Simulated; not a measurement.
wurtzite GaN, (10-10) cell, strained to SiC (held in plane at the lattice of SiC): strain -3.92 and -3.23 % in plane, +2.36 % along the normal after relaxing.

```yaml
crystal:
  lattice:
    - [3.09193, 0.00000, 0.00000]
    - [0.00000, 5.07423, 0.00000]
    - [0.00000, 0.00000, 5.70553]
  atoms:
    - { symbol: Ga, position: [0.00000, 0.99739, 0.99810] }
    - { symbol: N, position: [0.00000, 0.37861, 0.99388] }
    - { symbol: Ga, position: [0.50000, 0.49739, 0.16857] }
    - { symbol: N, position: [0.50000, 0.87861, 0.17278] }
    - { symbol: Ga, position: [0.50000, 0.99739, 0.49810] }
    - { symbol: N, position: [0.50000, 0.37861, 0.49388] }
    - { symbol: Ga, position: [0.00000, 0.49739, 0.66857] }
    - { symbol: N, position: [0.00000, 0.87861, 0.67278] }
```

Values marked by level come from PBE (plane waves to 420 eV, PAW); r2SCAN (plane waves to 500 eV, PAW); PBE with spin-orbit coupling (plane waves to 420 eV, PAW); HSE06 (plane waves to 420 eV, PAW); HSE06 with spin-orbit coupling (plane waves to 420 eV, PAW). Geometries and values that name no level are of the first. Values not marked SOC have no spin–orbit coupling; PBE gaps are too small against experiment. Its k-point mesh 10×6×6, Fermi–Dirac width 0.01 eV. HSE06 ran on meshes of its own (6×4×4, 6×4×3); its edges and gaps are taken over the mesh and over extra points off it, mostly where PBE has its edges.

All levels ran on one geometry.

```json
[
 {"level": "PBE", "mesh": "10×6×6", "gap (eV)": "1.87", "valence edge over the mean potential (eV)": "4.77", "conduction edge (eV)": "6.65"},
 {"level": "r2SCAN", "mesh": "10×6×6", "gap (eV)": "2.29", "valence edge over the mean potential (eV)": "4.50", "conduction edge (eV)": "6.79"},
 {"level": "HSE06", "mesh": "6×4×4", "gap (eV)": "?", "valence edge over the mean potential (eV)": "?", "conduction edge (eV)": "?"},
 {"level": "PBE+SOC", "mesh": "10×6×6", "gap (eV)": "1.87", "valence edge over the mean potential (eV)": "4.77", "conduction edge (eV)": "6.65"},
 {"level": "HSE06+SOC", "mesh": "6×4×3", "gap (eV)": "?", "valence edge over the mean potential (eV)": "?", "conduction edge (eV)": "?"}
]
```

**Question.** What belongs in the gaps?

**Answer.** 
- HSE06, gap (eV): 3.15
- HSE06, valence edge over the mean potential (eV): 3.93
- HSE06, conduction edge (eV): 7.08
- HSE06+SOC, gap (eV): 3.15
- HSE06+SOC, valence edge over the mean potential (eV): 3.93
- HSE06+SOC, conduction edge (eV): 7.08
